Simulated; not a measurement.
Starting structure for a constructed model of the (110) surface of bcc Ta, a layer of Zr in place of the third plane (bottom of the slab: a bare face, its two planes held).

```
CELL_PARAMETERS angstrom
      2.87436     0.00000     0.00000
     -0.95812     2.70998     0.00000
      0.00000     0.00000    28.00000
ATOMIC_POSITIONS crystal
  Ta 0.50000 0.50000 0.28938
  Ta 0.00000 0.00000 0.37320
  Ta 0.50000 0.50000 0.45702
  Zr 0.00000 0.00000 0.54191
  Ta 0.50000 0.50000 0.62680
  Ta 0.00000 0.00000 0.71062
```

These are PBE (plane waves to 420 eV, PAW) values and carry that method's errors.

Model: 6-atom slab, 11.8 Å thick at the start, 14x14x1 mesh, Fermi-Dirac 0.1 eV, dipole correction, 2 atoms held, the rest relaxed; start symmetry kept, larger cells not searched; no spin, no spin-orbit, no U. Held atoms (counted from 1): 1, 2.

Task: Which atoms move most when this structure relaxes, how far, and what energy is gained?

Result: the energy falls by 0.18 eV. In PBE it is, or lies within 0.01 eV a 1x1 cell of, the lowest of the 2 structures of its composition computed so far; larger cells were not tried. Moves over a fifth of the largest (Å, atoms counted from 1):

| atom | Δx | Δy | Δz |
|---|---|---|---|
| Ta5 | 0.00 | 0.00 | 0.36 |
| Ta6 | 0.00 | 0.00 | 0.22 |
| Zr4 | 0.00 | 0.00 | 0.18 |

Path of the relaxation:

```
step  E − E_final (eV)  largest force component (eV/Å)
----  ----------------  ------------------------------
1                0.183                           1.275
2                0.076                           0.738
3                0.004                           0.066
4                0.000                           0.016
```
